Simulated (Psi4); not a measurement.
Psi4 1.11, WB97X/def2-svp: Ca(F)(fmdH)(NH3)2 ([NH3]->[Ca]1(<-[NH3])([F])[NH]C=[NH]->1), 16 atoms. The geometry is a generated start, not checked to be a minimum at this level.

```yaml
task: energy
method: wb97x
basis: def2-svp
memory: 3 GB
maxiter: 100
keys_of_the_molecule_block: symmetry c1
scf_type: df (default)
e_convergence: 1e-06 (default)
d_convergence: 1e-06 (default)
dft_radial_points: 75 (default)
dft_spherical_points: 302 (default)
basis_functions: 153
grid_points: 342255
```

```xyz
16

Ca     0.0561     0.0103     0.0558
F      1.8383    -0.5492     0.4101
C     -1.0776     1.6789     1.5475
N     -1.2079     0.4060     1.7895
N     -0.4815     2.0869     0.4636
H     -1.4897     2.4171     2.2582
H     -1.6788     0.2117     2.6661
H     -0.4395     3.0969     0.3874
N     -0.2363    -2.4158    -0.1604
H     -0.3330    -3.1088    -0.8926
H     -0.7287    -2.7480     0.6631
H      0.7457    -2.3522     0.0895
N      1.0255     0.2695    -2.1836
H      1.1131     1.2507    -2.4309
H      1.0502    -0.2820    -3.0348
H      1.8440     0.0280    -1.6287
```

With the defaults (diis = true, scf_initial_accelerator = adiis, damping_percentage = 0, guess = auto, which took SAD, diis_max_vecs = 10, soscf = false, level_shift = 0, level_shift_cutoff = 0.01) it converges in 9 SCF iterations. One run each on 2 threads, with these changes:
- damping_percentage = 20
- guess = huckel
- guess = sapgau
- guess = modhuckel
- soscf = true
- guess = sap
- diis = false, scf_initial_accelerator = none, damping_percentage = 60
- level_shift = 0.5, level_shift_cutoff = 0.001
- diis_max_vecs = 6

### Question
Which runs fail or end elsewhere than the default run?

### Answer
No convergence: diis = false, scf_initial_accelerator = none, damping_percentage = 60 (the run ends without SCF convergence in 100 iterations). The rest reach the solution of the defaults.

```
setting                                                                SCF iterations  JK calls             end
---------------------------------------------------------------------  --------------  --------  --------------
soscf = true                                                                        6        22   same solution
the defaults                                                                        9        10   same solution
guess = sapgau                                                                      9         9   same solution
diis_max_vecs = 6                                                                   9        10   same solution
level_shift = 0.5, level_shift_cutoff = 0.001                                       9        10   same solution
guess = huckel                                                                      9        36   same solution
guess = sap                                                                        10        10   same solution
guess = modhuckel                                                                  12        39   same solution
damping_percentage = 20                                                            16        17   same solution
diis = false, scf_initial_accelerator = none, damping_percentage = 60             100       101  no convergence
```

An SOSCF iteration holds several JK calls; a Hückel guess adds calls on atoms.
